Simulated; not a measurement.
Alloy series in CdTe

Take CdTe in the zinc blende structure (space group F-43m, No. 216) as the base.

CdTe is modelled in the cubic space group F-43m (No. 216), the zinc blende structure, Pearson symbol cF8. Lattice parameters: a = b = c = 6.6180 Å, α = β = γ = 90.00°. Te on 4c sees 4 Cd at 2.866 Å (tetrahedral). Cd on 4a is surrounded by 4 Te at 2.866 Å (tetrahedral). (Neighbours: up to the widest gap in distance over summed covalent radii, below 1.35, at either atom; cation-cation and far metal-metal contacts left out.)
(The calculation used a cell of 2 atoms; values per cell refer to that cell.)

The other end (x = 1) is ZnTe in the zinc blende structure (space group F-43m, No. 216): 29.49 Å³/atom, gap 1.08 eV.

Zn replaces a fraction x of Cd; each row is one arrangement (x, atoms in the cell, starting space group or random), fully relaxed.

Level of theory: PBE, scalar-relativistic without spin-orbit coupling.

Candidates:
(a) x(Zn) = 0.25, 8 atoms, Cm
(b) x(Zn) = 0.5, 8 atoms, Pmn2_1
(c) x(Zn) = 0.333, 6 atoms, P3m1

For the base:

The band gap is 0.59 eV.

Problem. Order them by band gap, highest first.

Solution. (b) x(Zn) = 0.5, 8 atoms, Pmn2_1 (0.74 eV), (a) x(Zn) = 0.25, 8 atoms, Cm (0.62 eV), (c) x(Zn) = 0.333, 6 atoms, P3m1 (0.58 eV)

Each cell is one ordered arrangement of few atoms, which overstates ordering effects compared with a random alloy. With Te present, leaving out spin-orbit coupling can change the band edges. Whether these cells are dynamically stable was not tested.
